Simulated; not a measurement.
The parent structure is MgSe in the rock salt structure (space group Fm-3m, No. 225).

```xyz
2
Lattice="0.0000 2.7361 2.7361 2.7361 0.0000 2.7361 2.7361 2.7361 0.0000" Properties=species:S:1:pos:R:3 pbc="T T T"
Se     0.0000     0.0000     0.0000
Mg     2.7361     2.7361     2.7361
```

The other end (x = 1) is MgO in the rock salt structure (space group Fm-3m, No. 225): 9.29 Å³/atom, gap 5.68 eV.

Calculations: r2SCAN/PAW, spin-orbit coupling left out.

O replaces a fraction x of Se; each row is one arrangement (x, atoms in the cell, starting space group or random), fully relaxed.

One change was made to it. Results:

| quantity | base | after |
|---|---|---|
| deviation of the volume from the linear (Vegard-type) interpolation | – | +7.9 % |
| electron mass | 0.48 mₑ along k, 0.25 mₑ across (at X) | 0.24 mₑ along c, 0.29 mₑ across (at Γ) |
| gap character (in this cell's own zone, which can be folded) | – | indirect, Z–R (86 % along) → Γ |
| band gap | 2.48 eV | 2.27 eV |

**Question.** Which of these changes matches the shifts?
A) x(O) = 0.5, 8 atoms, P4/nmm
B) x(O) = 0.5, 4 atoms, P4/mmm
C) x(O) = 0.25, 8 atoms, Pm-3m

**Answer.** A, x(O) = 0.5, 8 atoms, P4/nmm. For comparison, the band gap in the other runs: x(O) = 0.25, 8 atoms, Pm-3m gives 2.13 eV; x(O) = 0.5, 4 atoms, P4/mmm gives 3.16 eV.

These are small ordered cells, not random alloys; other orderings at the same x differ. Effective masses come from finite differences of ±0.01 Å⁻¹. Along k means along the line from Γ to the band edge. Stability against distortions was not tested. k-point labels follow each cell's own Brillouin zone.
